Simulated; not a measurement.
Band offsets of CdSe less CdS at a (110) junction, both in the zinc blende type (CdS and CdSe held in this type, which need not be the stable form) on the lattice of CdSe, plain interfaces, from a 9/9 superlattice relaxed at PBE. Every level ran on that geometry; hybrids on coarser meshes.

Values marked by level come from PBE (plane waves to 420 eV, PAW); HSE06 (plane waves to 420 eV, PAW); HSE06 with spin-orbit coupling (plane waves to 420 eV, PAW). Geometries and values that name no level are of the first. Values not marked SOC have no spin–orbit coupling; PBE gaps are too small against experiment. Its k-point mesh 6×4×1, Fermi–Dirac width 0.01 eV. HSE06 ran on meshes of its own (5×3×5, 4×3×1, 4×3×4); its edges and gaps are taken over the mesh and over extra points off it, mostly where PBE has its edges.

```csv
level,valence offset (eV),conduction offset (eV),alignment
PBE,+0.19,0.00,–
"HSE06 edges, PBE line-up",___,___,–
HSE06,___,___,–
HSE06+SOC,___,___,–
```

Question: What belongs in the gaps?

Answer: 
- HSE06 edges, PBE line-up, valence offset (eV): +0.24
- HSE06 edges, PBE line-up, conduction offset (eV): 0.00
- HSE06, valence offset (eV): +0.27
- HSE06, conduction offset (eV): +0.03
- HSE06+SOC, valence offset (eV): +0.40
- HSE06+SOC, conduction offset (eV): +0.03

Against the last row, PBE's valence offset differs by -0.21 eV and its conduction offset by -0.03 eV (PBE less that row).
